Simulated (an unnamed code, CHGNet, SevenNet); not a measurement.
**How the lattice constant a of Ti (model structure, started from the bcc type, Im-3m, No. 229, 1 atom in the cell; like a known high-temperature phase) moves with the method**

No measured value is used here.

| level (code) | value (Å) |
|---|---|
| CHGNet-r²SCAN | 3.252 |
| SevenNet-0 | 3.252 |
| SevenNet-l3i5 | 3.251 |
| PBEsol (unnamed code) | ___ |
| r²SCAN (unnamed code) | 3.253 |

Problem. Fill in the missing entries.

Solution. 
- PBEsol (unnamed code), value (Å): 3.210

The crystal itself was run without spin with PBEsol, r²SCAN; a magnetic state was not tried in these runs. Cutoffs differ between the levels. The unnamed code's density-functional and Hartree–Fock values are scalar-relativistic unless marked +SOC, with PAW data made under PBE.

Machine-learned potentials (CHGNet-r²SCAN, SevenNet-0, SevenNet-l3i5) are trained on DFT data: a solid inside that data is no test of them.

A model structure was made by putting elements into a prototype or built by hand; here it kept the bcc symmetry it started with, which is that of titanium's high-temperature phase. The values are for a static lattice, without thermal expansion; at low temperature bcc Ti is unstable and only symmetry holds it in such a relaxation.
